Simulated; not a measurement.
**Cu3Au: element substitutions**

Start from Cu3Au in the Cu3Au type structure (space group Pm-3m, No. 221; a = 3.781 Å).

Each row replaces one element on all its sites; cell and atoms are relaxed.

Computed with plane-wave PAW DFT at the PBE level (unnamed code 420 eV), spin-orbit coupling left out.

Candidates:
(a) Cu → Mo
(b) Cu → Ga
(c) Cu → Te

Before the change:

Volume per atom: 13.51 Å³

Task: Order them by volume per atom, highest first.

Result: (c) Cu → Te (26.46 Å³), (b) Cu → Ga (18.49 Å³), (a) Cu → Mo (15.97 Å³)

Stability against distortions was not tested. As relaxed here, Mo3Au, Ga3Au and AuTe3 are hypothetical phases, not in the database extracts checked. All final runs are without spin polarisation. An odd electron count without spin: Mo3Au and AuTe3.
